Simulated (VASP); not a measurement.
# ZrC: energy against strain

ZrC (rock salt, Fm-3m, 12.747 Å³/atom and stress up to 0.20 GPa in the relaxed cell, cube axes along x, y and z) under a strain ε along a cube axis (axis z), the other axes held. PBEsol in VASP (plane waves, PAW), 600 eV, 16×16×16 Γ-centred mesh, Methfessel-Paxton smearing 0.10 eV; ions are relaxed, or left where forces stay under 0.02 eV/Å, within the symmetry of each cell.

Here s stands for strain and y for E less E0.

| strain (%) | E less E0 (meV/atom) |
|---|---|
| -3.00 | ? |
| -1.50 | 4.55 |
| -1.00 | 1.96 |
| -0.50 | 0.47 |
| 0.00 | 0.00 |
| 0.50 | 0.49 |
| 1.00 | 1.89 |
| 1.50 | 4.15 |

Fit y of the 7 rows that show it with a parabola. Least squares gives y = -0.004 - 0.0943·s + 1.9343·s². Residuals (row less fit): 0.060, -0.065, -0.057, 0.004, 0.058, 0.054, -0.057; standard error 0.072 (degrees of freedom: 4). Twice the quadratic coefficient over the volume, 2 × 1.9343 meV × 10⁴ × 0.1602 / 12.747 Å³, is the elastic constant C11 = about 490 GPa.

### Question
Predict the withheld y at s = -3.00 from the fit, and compare with the calculation.

### Answer
y = -0.004 - 0.0943 × (-3.0) + 1.9343 × (-3.0)² = 17.688 meV/atom. The calculation gives 19.53 meV/atom, 1.842 meV/atom above the prediction (9.4 % of the range of y in the table). The row lies outside the fitted rows, so this is an extrapolation. From the scatter of the fitted rows alone, a prediction at this place has a standard error of 0.274 meV/atom, so the miss is 6.7 times that.

A polynomial of degree 3 through the 12 other runs of the series gives 19.41 there, so most of the miss is curvature that the fit leaves out. In a metal these values are sensitive to mesh and smearing; energies are taken to zero smearing, stresses follow the free energy. The runs aren't spin-polarised. Rows are the converged runs of the series near zero and its far end, less any whose ions stayed unrelaxed beside relaxed ones; series whose fitted rows scatter by over a few per cent of the range, as at a crossing or softening among them, aren't shown in this form. Most that stay on the fit to the last digits aren't either.
